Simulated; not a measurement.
Functionals compared on Cl on the 1x1 (101) surface of anatase TiO2 (cut with top plane O), one in a 2x1 cell, started at the site 'top O #2', in the program (plane waves, PAW). The structure was relaxed with PBE; the other rows are single points on it, each with its references at the same level. Cutoff 420 eV (500 eV for r2SCAN). The points keep PBE's geometry, so the relaxation of a polaron and the settling of charge on one site are left out.

Model: 37-atom slab, 9.4 Å thick at the start under the adsorbate (thin: gaps and levels are the slab's own), 3x4x1 mesh, Fermi-Dirac 0.01 eV, dipole correction, 14 atoms held, the rest relaxed; no symmetry held; spin-polarised, ending with about 1.0 μB a cell; orders that need a larger cell were not tried, no spin-orbit, no U, no dispersion correction. At the end Cl lies between a surface O (2.42 Å) and a Ti (2.57 Å), and the unpaired spin is shared mainly by Cl and that O. In PBE it is, or lies within 0.03 eV of, the lowest of the starts that converged. These notes are the PBE run's. r2SCAN: The program's check for a lower electronic state was not made. Adsorption energies are against ½ Cl2(g). A negative adsorption energy means that the adsorbate is more stable on the surface than in its reference.

```csv
functional,adsorption energy (eV),gap of the slab on its k-mesh (eV),highest filled level below the top vacuum level (eV),magnetic moment of the cell (μB),rough cost of the single point
PBE,0.91,0.88,7.85,1.00,–
RPBE,[?],[?],[?],1.00,about 10 core-minutes (a rough figure)
r2SCAN,0.74,1.33,8.16,1.00,very roughly 14 core-minutes
```

Complete the blanks.


- RPBE, adsorption energy (eV): 1.03
- RPBE, gap of the slab on its k-mesh (eV): 0.91
- RPBE, highest filled level below the top vacuum level (eV): 7.77

The program is a quantum-chemistry and plane-wave code.
